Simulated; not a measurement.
The reference is PbSe in the rock salt structure (space group Fm-3m, No. 225; a = 6.2177 Å). Axes: x, y, z lie along the cube axes.

All numbers come from an electronic-structure code, PBE, PAW, cutoff 420 eV, scalar-relativistic without spin-orbit coupling, earlier PAW set.

A first run, uniaxial strain ε_xx = +1.00 %, gives secant values C11 ≈ 110 GPa and C12 ≈ 12 GPa from its stress. A second run applies isotropic strain −1.37 %.

Q: What does linear elasticity predict for the bulk modulus −ΔP/(ΔV/V₀) in the second run, and what does the run give?

A: Linear elasticity: (C11 + 2 C12)/3 = 45 GPa. The run gives 52 GPa; any difference comes from nonlinear terms at these strains and numerical noise.

Whether these cells are dynamically stable was not tested.
